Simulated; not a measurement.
A structure of arsenene on arsenene on arsenene on arsenene (facing atoms over hollows or bridges; arsenene a predicted or substrate-bound sheet, here free) off equilibrium:

```xyz
8
Lattice="3.5718 0.0000 0.0000 -1.7859 3.0933 0.0000 0.0000 0.0000 33.6500" Properties=species:S:1:pos:R:3 pbc="T T T"
As     0.0000     2.0622     9.0000
As     1.7859     1.0311    10.4000
As     0.0000     0.0000    13.7500
As     1.7859     1.0311    15.1500
As     0.0000     2.0622    18.5000
As     1.7859     1.0311    19.9000
As     0.0000     0.0000    23.2500
As     1.7859     1.0311    24.6500
```

Method: PBE+D3(BJ) (plane waves to 420 eV, PAW). Scalar-relativistic, without spin–orbit coupling. Its k-point mesh 9×9×1, Fermi–Dirac width 0.01 eV. A dipole correction is on.

### Question
What forces act on the atoms (eV/Å, in the order given)?

### Answer
```csv
atom,Fx,Fy,Fz
As1,0.000,0.000,0.081
As2,0.000,0.000,0.028
As3,0.000,0.000,0.007
As4,0.000,0.000,-0.002
As5,0.000,0.000,0.002
As6,0.000,0.000,-0.007
As7,0.000,0.000,-0.043
As8,0.000,0.000,-0.067
```
